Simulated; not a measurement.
Take ZrO$_{2}$ (space group P2_1/c, No. 14) as the base.

```yaml
crystal:
  lattice:
    - [5.18930, 0.00000, 0.00000]
    - [0.00000, 5.24180, 0.00000]
    - [-0.90344, 0.00000, 5.30261]
  atoms:
    - { symbol: Zr, position: [0.27571, 0.04384, 0.21016] }
    - { symbol: Zr, position: [0.72429, 0.54384, 0.28984] }
    - { symbol: Zr, position: [0.72429, 0.95616, 0.78984] }
    - { symbol: Zr, position: [0.27571, 0.45616, 0.71016] }
    - { symbol: O, position: [0.06488, 0.32613, 0.35022] }
    - { symbol: O, position: [0.93512, 0.82613, 0.14978] }
    - { symbol: O, position: [0.93512, 0.67387, 0.64978] }
    - { symbol: O, position: [0.06488, 0.17387, 0.85022] }
    - { symbol: O, position: [0.45109, 0.75674, 0.47528] }
    - { symbol: O, position: [0.54891, 0.25674, 0.02472] }
    - { symbol: O, position: [0.54891, 0.24326, 0.52472] }
    - { symbol: O, position: [0.45109, 0.74326, 0.97528] }
```

Cartesian axes are those of the cell as printed.

Calculations: DFT with PBE, PAW potentials and a 420 eV plane-wave cutoff, without spin-orbit coupling, earlier PAW set.

Before the change:

```
Quantity                  Value
-------------  ----------------
Pressure               0.00 GPa
Band gap                3.66 eV
Gap character  indirect, Γ → Y₂
```

One thing is altered: the cell is stretched by 2.93 % along x with no lateral relaxation; the atoms relax in the strained cell.

Q: What happens to the pressure?

A: The pressure (mean of the normal stresses, compression positive) goes from zero to -5.15 GPa.

Q: How does this affect the band gap?

A: The band gap drops by 0.034 eV to 3.62 eV.

Q: What does the calculation give for the gap character after the change?

A: The gap character goes from indirect, Γ → Y₂ to indirect, Γ → k = (0.400, 0, 0.200) in the run's primitive reciprocal basis. That is the lowest point sampled on a Γ-centred 5×5×5 mesh and along the band path; the true minimum may lie nearby and slightly lower, so the small change of the gap is approximate too.

Whether these cells are dynamically stable was not tested.
